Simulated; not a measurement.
Start from Cd in the hcp (Mg type) structure (space group P6_3/mmc, No. 194; a = 2.946 Å, c = 5.603 Å).

Calculations: unnamed code, PBEsol, PAW, cutoff 420 eV, no SOC.

One change was made to it. Results:

```json
[
 {"quantity": "band gap", "base": "zero", "after": "zero"},
 {"quantity": "lattice parameter a", "base": "2.946 Å", "after": "3.167 Å"},
 {"quantity": "c/a ratio", "base": "1.902", "after": "1.639"}
]
```

**Question.** Which of these changes matches the shifts?
(A) Cd → Be
(B) Cd → In
(C) Cd → Mg

**Answer.** C, Cd → Mg. For comparison, the lattice parameter a in the other runs: Cd → Be gives 2.257 Å; Cd → In gives 3.306 Å.

Mg and Be are hcp in nature too, while hcp In is a hypothetical phase (real In is body-centred tetragonal). Each was relaxed in the symmetry of its start.
